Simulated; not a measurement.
Start from Hf in the hcp (Mg type) structure (space group P6_3/mmc, No. 194; relaxed with 0.1 eV smearing).

```yaml
crystal:
  lattice:
    - [3.20400, 0.00000, 0.00000]
    - [-1.60200, 2.77474, 0.00000]
    - [0.00000, 0.00000, 5.07257]
  atoms:
    - { symbol: Hf, position: [0.66667, 0.33333, 0.75000] }
    - { symbol: Hf, position: [0.33333, 0.66667, 0.25000] }
```

Cartesian axes are those of the cell as printed.

Level of theory: plane-wave PAW DFT at the PBE level (unnamed code 420 eV), without spin-orbit coupling.

It is then changed as follows: a pure shear with ε_xz = ε_zx = 0.0171, atoms relaxed at fixed cell.

**Question.** Predict the stress tensor and what it implies for the stiffness.

**Answer.** Stress of the strained cell less that of the base (GPa, compression positive):
```
    0.0     0.0    -1.7
    0.0     0.0     0.0
   -1.7     0.0     0.1
```

Then −Δσ/γ with γ = 2ε = 0.0342 gives secant stiffness values (nonlinear terms included at this strain): C55 ≈ 50 GPa.

As a check, the harmonic strain energy −½ V₀ Δσ:ε is 4.1 meV/atom; the computed energy rise is 4.1 meV/atom.

Whether these cells are dynamically stable was not tested. The final runs are not spin-polarised.
